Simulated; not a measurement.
Evanescent states of Mg2Si (Fm-3m, 3 atoms a cell, 21.2 Å³ an atom) along the normal of (111)

Level of theory: r2SCAN (plane waves, PAW).

The gap is the functional's own, uncorrected, and κ follows it; spin-orbit coupling is left out. Mid-gap means the computed energy nearest the middle.

Energies count from the valence-band top; κ is the least over a 12×12 mesh across the current.

```
E (eV)  κ (1/Å)  where
------  -------  -----
0.03      0.026      Γ
0.07      0.045      Γ
0.12      0.057      Γ
0.17      0.067      Γ
0.23      0.075      Γ
0.28      0.082      Γ
0.33      0.080  off Γ
0.38      0.064  off Γ
0.42      0.037  off Γ
```

Problem. How thick must the barrier be to attenuate the transmission by 10^4 when the electrodes' Fermi level lies at 0.42 eV, and what attenuation does that film give at 0.33 eV?

Solution. d = 4 ln 10 / (2 × 0.037) = 124.5 Å. At 0.33 eV it gives 4 × 0.080/0.037 = 8.6 decades.
